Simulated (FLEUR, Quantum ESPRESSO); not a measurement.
## Code comparison for Tm (P6_3/mmc, 2 atoms in the cell)

Self-consistent single point.

```xyz
2
Lattice="1.7700 -3.0657 0.0000 1.7700 3.0657 0.0000 0.0000 0.0000 5.5500" Properties=species:S:1:pos:R:3 pbc="T T T"
Tm     1.7700     1.0219     1.3875
Tm     1.7700    -1.0219     4.1625
```
Moments meant for the start (each program seeds them in its own way; μB, in the order of the atoms Tm Tm): 2.0 2.0. FLEUR's run started from 1.0 μB per atom instead.

All programs got the same cell, k-point mesh and kind of occupations (in FLEUR's words: jspins = 2; fermiSmearingEnergy = 0.00183747 Htr; mesh (inpgen div1-3) = 7 7 4); potentials, basis and cutoffs are each program's usual ones.

| code | model | size of the net moment (μB/atom) | cutoff |
|---|---|---|---|
| FLEUR | PBE, all-electron FLAPW (FLEUR), scalar-relativistic valence | 1.05 | Kmax 3.8 1/bohr |
| Quantum ESPRESSO | PBE, SSSP 1.1.2 efficiency (PBE) pseudopotentials | 1.16 | 50 Ry |

The spread over the programs that give each value: size of the net moment within 0.11 μB/atom.

The starting cell has typed, rounded lattice constants, without a prior relaxation at this level. On FLEUR's run: Spin-orbit coupling is off. The magnetic order is the one reached from the typed start; others were not searched systematically. With U or open f shells several self-consistent states can exist. The f electrons are in the valence without U or exact exchange, which can misplace them near the Fermi level. Spin-orbit terms, which matter for f shells, are left out. Values depend on the basis (sphere radii, cutoffs, local orbitals), which need not be converged.

### Question
Why do the programs differ, and what cannot be compared?

### Answer
Differences of this kind can come from the potentials, where these differ, and from what each basis and cutoff leave unconverged. The zero of total energies and Fermi levels follows the potentials and each program's conventions, so they are not compared here. FLEUR treats all electrons, but the usual bases taken here (sphere radii, linearisation, local orbitals, empty states) were not tested for convergence, so the values are no reference for the others. Site moments depend on each program's spheres or projections; the total moment of the cell does not.

Left out of this page: unnamed code (with a known weakness of the program); GPAW (stopped by limits of time or memory); Elk (failed or unconverged).
